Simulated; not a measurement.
ZrSe2 monolayer (ZrSe2 octahedral (1T)), on its own PBE lattice.

```xyz
3
Lattice="3.7550 0.0000 0.0000 -1.8775 3.2520 0.0000 0.0000 0.0000 21.1600" Properties=species:S:1:pos:R:3 pbc="T T T"
Se     1.8775     1.0840     8.9860
Zr     0.0000     0.0000    10.5800
Se     0.0000     2.1680    12.1740
```

Levels used, each named beside its values: PBE+D3(BJ) (plane waves to 420 eV, PAW); PBE+D3(BJ) with spin-orbit coupling (plane waves to 420 eV, PAW). Geometries and values that name no level are of the first. Values not marked SOC have no spin–orbit coupling; PBE gaps are too small against experiment. Its k-point mesh 12×12×1, Fermi–Dirac width 0.01 eV.

All levels ran on one geometry.

```tsv
level	mesh	gap (eV)
PBE	12×12×1	0.38
PBE+SOC	12×12×1	0.22
```
